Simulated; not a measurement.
Surface energy of the (110) surface of rutile RuO2 in its 1x1 cell (cut with top plane O, bottom plane O), outermost plane spacing 1.24 Å in the ideal cut, worked from total energies, which count from the potentials' own zero.

All values below come from PBE (plane waves to 420 eV, PAW).

Slab: 24 atoms, O16Ru8, 12.1 Å thick at the start; k 12x6x1, smearing 0.1 eV, dipole-corrected; all atoms relaxed; start symmetry kept, larger cells not searched; no spin, no spin-orbit, no U.

```tsv
quantity	value
slab, O16Ru8	-56090.8487 eV
bulk cell, O4Ru2, on the slab's in-plane mesh	-14023.3855 eV
area of one face	19.953 Å²
```

Question: What surface energy follows, as the mean over the slab's two faces?

Answer: the slab holds N = 4 bulk cells, so E(slab) − N·E(bulk) = 2.693 eV. Divided by 2A = 39.91 Å² this is 67.5 meV/Å², and with 1 eV/Å² = 16.02 J/m², γ = 1.08 J/m².
